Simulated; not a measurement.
Worked calculations on one periodic cell of amorphous hafnia (Hf₁₈O₃₆): Hf18O36, 54 atoms, volume 686.0 Å³, made by a melt-quench on the CHGNet potential and relaxed with DFT. O atoms were pushed apart under 1.9 Å during the dynamics, to hinder bonds among them. It is a model cell: composition and starting density were chosen by hand, and all elements were melted together. The numbers are results of PBE, scalar-relativistic without spin-orbit coupling (plane waves to 420 eV, PAW), not measurements. Sampling: a 2×2×2 Γ-centred mesh; Fermi-Dirac width 0.02 eV; no spin polarisation. Its volume was relaxed, its shape was held as a cube, and it stands at a mean pressure of 0.0 GPa with stress components up to 2.2 GPa; the relaxation ran on the zone centre alone. Its density went from a set 8.64 to 9.17 g/cm³. The cell is small and was quenched far faster than a real film, so it is one sample of the glass.

Question: Count formal charges (Hf +4, O -2). What does the count lead one to expect at the Fermi level, and what does the calculation give?

Answer: 18 × (+4) + 36 × (-2) = 0. The charges balance, so the anion-derived valence states can be full and a gap can open. On this mesh the highest filled and lowest empty level lie 3.75 eV apart, the PBE gap of this cell, with a localised state at one edge or both.

The cell was scaled and its atoms relaxed again at each volume (the zone centre alone): 665.4 Å³, 4.30 GPa; 686.0 Å³, -0.01 GPa; 727.1 Å³, -3.89 GPa. The cell at 727.1 Å³ is under tension, yet its energy is lower than at 686.0 Å³.

Question: What apparent bulk modulus does B = −dP/d ln V give between the ends, and is it the elastic modulus of one structure?

Answer: Between the ends: −(-3.89 − 4.30) / ln(727.1/665.4) = 92 GPa. It is not the elastic modulus of one structure. Stretching one structure from zero pressure would raise its energy, but here the energy fell, so the atoms rearranged into another structure on expansion. The value mixes elastic response with that rearrangement.
